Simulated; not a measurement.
Start of a relaxation of GaSe on PtSe2 (PtSe2 octahedral (1T); facing atoms over hollows or bridges; layers strained to one cell):

```yaml
crystal:
  lattice:
    - [3.70673, 0.00000, 0.00000]
    - [-1.85337, 3.21013, 0.00000]
    - [0.00000, 0.00000, 28.52000]
  atoms:
    - { symbol: Se, position: [0.66667, 0.33333, 0.31557] }
    - { symbol: Pt, position: [0.00000, 0.00000, 0.36150] }
    - { symbol: Se, position: [0.33333, 0.66667, 0.40743] }
    - { symbol: Se, position: [0.00000, 0.00000, 0.51613] }
    - { symbol: Ga, position: [0.33333, 0.66667, 0.55715] }
    - { symbol: Ga, position: [0.33333, 0.66667, 0.64341] }
    - { symbol: Se, position: [0.00000, 0.00000, 0.68443] }
```

Method: PBE (plane waves to 420 eV, PAW). No spin–orbit coupling. Its k-point mesh 9×9×1, Fermi–Dirac width 0.01 eV. A dipole correction is on.

Without a dispersion term the force test is met over a range of spacings. Held fixed: the whole cell; free forces relaxed under 0.012 eV/Å.

Task: What does it relax into, and how much energy is released?

Result: The energy falls by 0.080 eV, and the end has space group P3m1, which the start had and the run cannot lower; the largest move of an atom within the cell is 0.711 Å (Se1).

```yaml
crystal:
  lattice:
    - [3.70673, 0.00000, 0.00000]
    - [-1.85337, 3.21013, 0.00000]
    - [0.00000, 0.00000, 28.52000]
  atoms:
    - { symbol: Se, position: [0.66667, 0.33333, 0.29062] }
    - { symbol: Pt, position: [0.00000, 0.00000, 0.33731] }
    - { symbol: Se, position: [0.33333, 0.66667, 0.38398] }
    - { symbol: Se, position: [0.00000, 0.00000, 0.53245] }
    - { symbol: Ga, position: [0.33333, 0.66667, 0.57524] }
    - { symbol: Ga, position: [0.33333, 0.66667, 0.66161] }
    - { symbol: Se, position: [0.00000, 0.00000, 0.70441] }
```
